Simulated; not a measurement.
# Parameter sweep on BaZrS₃ (Pnma, 20 atoms in the cell)

```
BaZrS3
1.0
    7.17302     0.00000     0.00000
    0.00000    10.09605     0.00000
    0.00000     0.00000     7.10170
Ba Zr S
4 4 12
Direct
  0.04303   0.25000   0.00875
  0.95697   0.75000   0.99125
  0.45697   0.75000   0.50875
  0.54303   0.25000   0.49125
  0.00000   0.00000   0.50000
  0.50000   0.00000   0.00000
  0.50000   0.50000   0.00000
  0.00000   0.50000   0.50000
  0.99416   0.25000   0.56090
  0.00584   0.75000   0.43910
  0.50584   0.75000   0.06090
  0.49416   0.25000   0.93910
  0.21326   0.96818   0.78662
  0.78674   0.03182   0.21338
  0.28674   0.03182   0.28662
  0.71326   0.96818   0.71338
  0.71326   0.53182   0.71338
  0.28674   0.46818   0.28662
  0.78674   0.46818   0.21338
  0.21326   0.53182   0.78662
```

Base run A: PBE, PAW files run with an electronic-structure code, self-consistent single point.

Its settings: kpoints.mp_grid.grid = 3 2 3; kpoints.mp_grid.shift = 0.5 0.5 0.5; hamiltonian.xc = pbe; hamiltonian.pseudopotentials = {kind: paw} (the program's default PAW files); scf.occupations.method = fermi_dirac; scf.occupations.width = 0.05 eV.

The starting cell comes from a database of computed structures (which also holds hypothetical and non-ambient phases and stackings), without a prior relaxation at this level. Its lattice was rescaled by a random factor within 2.5 % of one. The program's pressure includes its estimate of the finite-basis (Pulay) stress. The shifted mesh does not hold Γ, so a gap read on it misses any band edge there.

Run A gave: pressure (GPa) -1.23; largest force (eV/Å) 0.058; gap on the mesh (eV) 1.529.

Runs:
- B: hamiltonian.xc: pbe → lda [LDA (PW92)]
- C: hamiltonian.xc: pbe → pbesol [PBEsol]
- D: hamiltonian.xc: pbe → rpbe [RPBE]
- E: hamiltonian.xc: pbe → revpbe [revPBE]
- F: hamiltonian.xc: pbe → blyp [BLYP]
- G: hamiltonian.xc: pbe → r2scan [r2SCAN]

### Question
What does run B change against A?

### Answer
The pressure goes from -1.23 to -5.77 GPa, the largest force goes from 0.058 to 0.116 eV/Å and the gap on the mesh goes from 1.529 to 1.439 eV.

### Question
What does run D change against A?

### Answer
The pressure goes from -1.23 to 0.77 GPa, the largest force goes from 0.058 to 0.041 eV/Å and the gap on the mesh goes from 1.529 to 1.569 eV.

```json
[
 {"run": "A", "pressure (GPa)": "-1.23", "largest force (eV/Å)": "0.058", "gap on the mesh (eV)": "1.529"},
 {"run": "B", "pressure (GPa)": "-5.77", "largest force (eV/Å)": "0.116", "gap on the mesh (eV)": "1.439"},
 {"run": "C", "pressure (GPa)": "-4.01", "largest force (eV/Å)": "0.093", "gap on the mesh (eV)": "1.474"},
 {"run": "D", "pressure (GPa)": "0.77", "largest force (eV/Å)": "0.041", "gap on the mesh (eV)": "1.569"},
 {"run": "E", "pressure (GPa)": "0.23", "largest force (eV/Å)": "0.046", "gap on the mesh (eV)": "1.558"},
 {"run": "F", "pressure (GPa)": "2.13", "largest force (eV/Å)": "0.081", "gap on the mesh (eV)": "1.559"},
 {"run": "G", "pressure (GPa)": "-1.63", "largest force (eV/Å)": "0.030", "gap on the mesh (eV)": "1.806"}
]
```

Keys are those of the program.
